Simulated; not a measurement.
Ca$_{3}$PN (Pm-3m), the program with PBEsol, rigid bands: band gap 0.70 eV, N_c = 1.23e19 cm⁻³ and N_v = 1.55e19 cm⁻³ at 300 K, conductivity masses of 0.366 mₑ (electrons) and 0.378 mₑ (holes). Take k_BT = 0.02585 eV.

**Question.** A film of it is 8 nm thick. Estimate the confinement energies in an infinite well.

**Answer.** ħ²π²/(2m t²) = 0.376 eV·nm²/(m/mₑ × t²) gives 16.1 meV for electrons and 15.5 meV for holes, so the gap would widen to about 0.73 eV. Finite barriers and nonparabolic bands lower this, and with several valleys or bands the heaviest mass along the normal sets the lowest level, not this average.

**Question.** What thermal injection velocity √(2k_BT/πm) limits a ballistic channel?

**Answer.** 8.89e6 cm/s for electrons and 8.75e6 cm/s for holes, a ratio of √(m_h/m_e) = 1.02, for dilute carriers.

**Question.** What built-in voltage has an abrupt junction with N_A = 1e16 and N_D = 1e18 cm⁻³, all dopants ionised?

**Answer.** V_bi = E_g/e − (k_BT/e) ln(N_c N_v/(N_A N_D)) = 0.70 − 0.02585 × 9.86 = 0.45 V. It follows the computed gap one for one.

Rigid, parabolic bands with the computed gap; masses take one relaxation time for all states. Spin-orbit coupling is left out; where it splits the top of the valence band, N_v and the p-type Seebeck coefficient come out somewhat high without it.

Formula and space group known from diffraction (Crystallography Open Database), not checked to be the room-temperature form: Ca3PN (Pm-3m).
